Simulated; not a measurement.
Point defect Zn interstitial in metastable tetragonal ZrO2

The numbers are results of PBE, PAW (plane waves to 420 eV), not measurements. A 2×2×2 supercell of 96 sites was used; the energies come from a 2×2×2 shifted sampling of its zone. Site at the start: void with 4O nearest. Finite-size and sampling errors can reach tenths of an eV here.  Spin–orbit coupling is left out. Each state is the lowest found from its start.

Formation energies E_f are those of the neutral cell. Chemical conditions: O-rich (Δμ(Zn) = -2.85 eV, bounded by wurtzite ZnO; only phases computed here count, gases as isolated molecules at 0 K); Zr-rich (Δμ(Zn) = -0.43 eV, bounded by ZrZn2 (Fd-3m); only phases computed here count, gases as isolated molecules at 0 K). Reference phases: Zn: hcp Zn.

The name describes the start; the neighbours show where the added atom ended.

```tsv
charge	moment (μB)	largest move off a lattice site (Å)	neighbours of the added atom at the end (Å)	E_f, O-rich (eV)	E_f, Zr-rich (eV)
+2	not spin-polarised	0.52	O 2.00, O 2.00, O 2.06, O 2.06, O 2.14, O 2.15	–	–
+1	1.0	0.53	O 2.00, O 2.00, O 2.06, O 2.07, O 2.14, O 2.14	–	–
0	not spin-polarised	0.68	O 1.99, O 1.99, O 2.08, O 2.10, O 2.11, O 2.16	8.41	5.99
```
